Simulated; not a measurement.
Base system: BeTe in the zinc blende structure (space group F-43m, No. 216).

```
CELL_PARAMETERS angstrom
      0.00000     2.80217     2.80217
      2.80217     0.00000     2.80217
      2.80217     2.80217     0.00000
ATOMIC_POSITIONS crystal
  Be 0.00000 0.00000 0.00000
  Te 0.25000 0.25000 0.25000
```

Cartesian axes are those of the cell as printed.

Computed with an electronic-structure code, PBEsol, PAW, cutoff 420 eV, no SOC.

Strains are applied to the cell and any free atomic positions relax; under biaxial strain the out-of-plane vector relaxes too.

One change was made to it. Results:

| quantity | base | after |
|---|---|---|
| pressure (mean of the normal stresses, compression positive) | 0.01 GPa | 2.16 GPa |
| energy relative to the base (free energy F) | 0 meV/atom | +9.0 meV/atom |
| valley order (the lowest conduction-band minima on the path, energy above the VBM, named in the base's zone) | X along ⟨100⟩ 1.84 eV; L along ⟨111⟩ 3.08 eV | X along [100] 1.63 eV; L along [1-11] 2.99 eV |

Problem. Name the change that was made.
(A) biaxial strain −0.83 %, plane normal [111], relaxed out of plane
(B) biaxial strain −1.67 %, plane normal [111], relaxed out of plane
(C) biaxial strain +1.67 %, plane normal [111], relaxed out of plane
(D) biaxial strain +1.25 %, plane normal [111], relaxed out of plane
(E) biaxial strain −2.08 %, plane normal [111], relaxed out of plane

Solution. E, biaxial strain −2.08 %, plane normal [111], relaxed out of plane. For comparison, the valley order in the other runs: biaxial strain −0.83 %, plane normal [111], relaxed out of plane gives X along [100] 1.76 eV; L along [1-11] 3.05 eV; L along [111] 3.18 eV; biaxial strain +1.67 %, plane normal [111], relaxed out of plane gives X along [001] 1.77 eV; L along [111] 2.72 eV; L along [1-1-1] 2.95 eV; biaxial strain +1.25 %, plane normal [111], relaxed out of plane gives X along [001] 1.79 eV; L along [111] 2.80 eV; L along [1-1-1] 2.98 eV; biaxial strain −1.67 %, plane normal [111], relaxed out of plane gives X along [100] 1.68 eV; L along [1-11] 3.01 eV.

Spin-orbit coupling, missing from the scalar runs, can matter with Te. The levels and masses belong to the bands next to the band gap. No phonon test of stability was made.
